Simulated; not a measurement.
# Point defect Ge on the Ga site (broken-bond start) in beta Ga2O3

Level of theory: PBE, PAW (plane waves to 420 eV). A supercell of 120 sites (1×3×2 repeats of a cell of 20 atoms) was used; the energies come from a 2×2×2 shifted sampling of its zone. Sites at the start: the Ga(2) site; started 0.95 Å off site, one bond broken. Energies of charged states are corrected for periodic images (point charge plus alignment at distant sites). Dielectric constants: PBE linear response of the host. Host gap at this level: 2.01 eV. These values are not converged in cell size to better than tenths of an eV. Levels are measured in PBE's own, too narrow, gap. Spin–orbit coupling is left out. Each state is the lowest found from its start.

Charges with a result: +1, 0, −1. Others weren't obtained, and one of them could lie lower, also by skipping a charge.

```tsv
charge	moment (μB)	point group	largest move off a lattice site (Å)	image correction with alignment (eV)
+1	not spin-polarised	Cs	0.09	0.17
0*	quenched	Cs	0.08	–
−1†	not spin-polarised	–	0.07	0.04
```

* At this level the carrier isn't localised at the defect: at charge 0 electrons occupy the conduction band. Such a state is shallow or no state of the defect, and this cell gives it no level.

† Not settled in this cell, so no level is given: charge −1: carriers not clearly localised, level within 0.1 eV of a band edge or past it.

Point groups are those of the whole cell at tolerances of 0.03 and 0.1 Å ("near" where only the looser one holds); none is given for unsettled states.

Starting moments that weren't kept: charge 0 began with 1 μB and ended with 0.0.

Not the lowest form: the same atoms on another site or from another start ended lower, by 0.11 eV at charge +1.

Flagged in the runs: a doubtful potential alignment, a host whose relaxation on this sampling wasn't shown to rest.
